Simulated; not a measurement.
Cost and result by functional for the surface energy of the (21-32) surface of hexagonal (lonsdaleite) Si in its 1x1 cell, outermost plane spacing 0.10 Å in the ideal cut (in the relaxation 2 Si–Si bonds formed; like top atoms buckled by 0.6 Å), in the program (plane waves, PAW). Single points on the PBE structure, on one kind of machine; costs are rough ratios of the slab run's core time (references not counted) to the cheapest single point. r2SCAN's cost holds its higher cutoff (500 against 420 eV). Differences are taken against r2SCAN for comparison alone: no measured value is at hand, so the table doesn't rank accuracy.

Model: 38-atom slab, 10.6 Å thick at the start, 4x3x1 mesh, Fermi-Dirac 0.025 eV, dipole correction, all atoms relaxed; symmetry of the start imposed; no spin (no spin-polarised run to compare, though such a face may carry moments), no spin-orbit, no U. Its gap by band count is narrow, 0.09 eV on this mesh, and the smearing reaches across it. These notes are the PBE run's.

| functional | relative cost | surface energy (J/m²) | less r2SCAN (J/m²) |
|---|---|---|---|
| LDA | 1 | 1.71 | -0.04 |
| PBEsol | 1 | 1.63 | -0.12 |
| RPBE | 1 | 1.42 | -0.33 |
| r2SCAN | 2 | 1.75 | 0.00 |
| PBE (the relaxed run's value) | – | 1.52 | -0.23 |

The values span 0.33 J/m², while the single points' costs differ by a factor of roughly 2. Differences are of unrounded values.

The program is a code for electronic structure.
